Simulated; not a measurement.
Base system: AlAs in the zinc blende structure (space group F-43m, No. 216; a = 5.674 Å). Axes: x, y, z lie along the cube axes.

Modification: tensor shear ε_yz = −0.72 % (engineering shear γ = -0.0144), atoms relaxed at fixed cell.

Levels (PAW, earlier PAW set): PBEsol (420 eV, no spin-orbit coupling); r2SCAN (500 eV, scalar-relativistic without spin-orbit coupling).

The geometry is relaxed with PBEsol.

PBEsol pressure: 0.01 GPa
PBEsol gap character: indirect, Γ → X
PBEsol band gap: 1.27 eV

With r2SCAN at the same geometry, the pressure increases by 0.08 GPa to 0.09 GPa; the gap character remains indirect, Γ → X; the band gap increases by 0.46 eV, from 1.27 eV to 1.73 eV.

Single points use the geometry relaxed with PBEsol. Their cutoffs differ, which shifts pressures a little. The cells carry an imposed strain or load. Whether these cells are dynamically stable was not tested. k-point labels follow each cell's own Brillouin zone.
